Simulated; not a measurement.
The parent structure is MgSe in the rock salt structure (space group Fm-3m, No. 225; a = 5.391 Å). Axes: x, y, z lie along the cube axes.

Method: LDA, without spin-orbit coupling.

Strains are applied to the cell and any free atomic positions relax.

One change was made to it. Results:

```json
[
 {"quantity": "valence-band top at Γ (three highest levels, from the VBM)", "base": "0.00, 0.00, 0.00 eV", "after": "0.00, -0.09, -0.17 eV"},
 {"quantity": "band gap", "base": "1.72 eV", "after": "1.62 eV"},
 {"quantity": "smallest direct gap", "base": "2.60 eV", "after": "2.51 eV"},
 {"quantity": "energy relative to the base (free energy F)", "base": "0 meV/atom", "after": "+0.8 meV/atom"}
]
```

Task: What was done to the base?
(A) tensor shear ε_xy = +0.86 %
(B) tensor shear ε_xy = +0.29 %
(C) tensor shear ε_xy = +1.43 %

Result: A, tensor shear ε_xy = +0.86 %. For comparison, the band gap in the other runs: tensor shear ε_xy = +1.43 % gives 1.55 eV; tensor shear ε_xy = +0.29 % gives 1.69 eV.

Gaps are read on the SCF mesh and a high-symmetry path. No phonon test of stability was made.
